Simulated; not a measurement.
## A computed series for TlBr: response to strain

Consider TlBr in the CsCl type structure (space group Pm-3m, No. 221; a = 3.915 Å). Axes: x, y, z lie along the cube axes.

Strains are applied to the cell and any free atomic positions relax; under biaxial strain the out-of-plane vector relaxes too.

Level of theory: Kohn–Sham DFT with the PBEsol functional, run with PAW and 420 eV plane waves, scalar-relativistic without spin-orbit coupling.

Notes on the quantities. energy relative to the base: free energy F.

```tsv
biaxial strain, plane normal [111], relaxed out of plane (%)	energy relative to the base (meV/atom)
0	0.0
0.42	0.1
0.83	0.5
1.25	1.2
1.67	?
2.08	3.2
2.5	4.6
```

**Question.** Fit ΔE = Aε² + Bε³ (ε in %) to the rows shown and predict the withheld row.

**Answer.** Least squares on the printed values gives A = 0.768 and B = -0.013 meV/atom (largest residual 0.0 meV/atom); this predicts 2.1 meV/atom, and the run gives 2.1 meV/atom, in agreement.

No phonon test of stability was made.
